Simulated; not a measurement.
**Response to strain in Si**

Start from Si in the diamond structure (space group Fd-3m, No. 227; a = 5.470 Å). Axes: x, y, z lie along the cube axes.

Strains are applied to the cell and any free atomic positions relax.

Level of theory: PBE (plane waves to 420 eV, PAW, without spin-orbit coupling).

Candidates:
(a) uniaxial strain ε_zz = +0.50 %
(b) uniaxial strain ε_zz = +2.00 %
(c) uniaxial strain ε_zz = −2.50 %

Notes on the quantities. energy relative to the base: free energy F.

Question: Order them by energy relative to the base, highest first.

Answer: (c) uniaxial strain ε_zz = −2.50 % (+6.2 meV/atom), (b) uniaxial strain ε_zz = +2.00 % (+3.9 meV/atom), (a) uniaxial strain ε_zz = +0.50 % (+0.2 meV/atom)

Whether these cells are dynamically stable was not tested.

The program is a first-principles code.
